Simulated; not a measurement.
**BN under a change: biaxial strain −1.50 %, plane normal [001], relaxed out of plane**

The reference is BN in the zinc blende structure (space group F-43m, No. 216; a = 3.6247 Å). Axes: x, y, z lie along the cube axes.

Modification: biaxial strain −1.50 %, plane normal [001], relaxed out of plane (Cartesian); in-plane vectors clamped, the third vector and the atoms free.

The values are results of PBE, spin-orbit coupling left out, not measurements. Γ-centred 16×16×16 mesh, Fermi–Dirac width 0.05 eV.

```csv
quantity,base,changed,shift
volume per atom,5.95 Å³,5.81 Å³,-0.14 Å³
space group,F-43m (No. 216),I-4m2 (No. 119),–
shortest interatomic distance,1.570 Å,1.557 Å,-0.0122 Å
energy relative to the base (free energy F),0 meV/atom,+7.5 meV/atom,+7.5 meV/atom
"pressure (mean of the normal stresses, compression positive)",0.00 GPa,9.23 GPa,+9.23 GPa
band gap,4.46 eV,4.29 eV,-0.17 eV
gap character,–,"indirect, Γ → X",–
smallest direct gap,8.79 eV,8.78 eV,-0.01 eV
electron mass,"0.91 mₑ along k, 0.30 mₑ across (at X)","0.89 mₑ along k, 0.30 mₑ across (at X)",–
"valence-band top at Γ (three highest levels, from the VBM)","0.00, 0.00, 0.00 eV","0.00, 0.00, -0.22 eV",–
"valley order (the lowest conduction-band minima on the path, energy above the VBM, named in the base's zone)",X along ⟨100⟩ 4.46 eV,X along [010] 4.29 eV; X along [001] 4.67 eV,–
out-of-plane strain,–,+0.64 %,–
ratio −ε⊥/ε∥,–,0.43,–
mean in-plane stress (compression positive),–,+13.8 GPa,–
```

Final structure (turned so that z lies along the plane normal):

```yaml
crystal:
  lattice:
    - [2.52459, 0.00000, 0.00000]
    - [0.00000, 2.52459, 0.00000]
    - [1.26230, -1.26230, 1.82402]
  atoms:
    - { symbol: B, position: [0.00000, 0.00000, 0.00000] }
    - { symbol: N, position: [0.75000, 0.75000, 0.50000] }
```

Cost of the whole job for the changed cell (relaxation, final SCF and bands): around 17 core-seconds (rough).

Masses are band curvatures over ±0.01 Å⁻¹ around the edge. Along k means along the line from Γ to the band edge. No phonon test of stability was made. Labels are those of the standard path for the cell's own space group.
